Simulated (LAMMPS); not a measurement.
Molecular dynamics of a melt made from SiO2 (stishovite, a high-pressure form), 16416 atoms, at 2640 K and 0 GPa, brought to that temperature within a few picoseconds.

Level of theory: classical MD, pair style vashishta, file SiO.1994.vashishta, run in LAMMPS.

Problem. Predict the most common O-Si-O angle.

Solution. most common O-Si-O angle: at the 3° bin centred on 109.5°, after smoothing over three bins (mean of all 110°). The melt stayed liquid. Its averages in this run, not equilibrium values, were a density of 1.699 ± 0.004 g/cm³ and an enthalpy of -6.713 ± 0.003 eV/atom.

Caution: the enthalpy was still drifting during the constant-pressure average, so this melt had not reached equilibrium. Its density and enthalpy can depend on how it was melted and cooled, and the ± don't cover that. The density is well below that of real molten silica. Caution: a run this short can hold a crystal over, or a liquid under, the potential's own melting point, which these runs don't give.
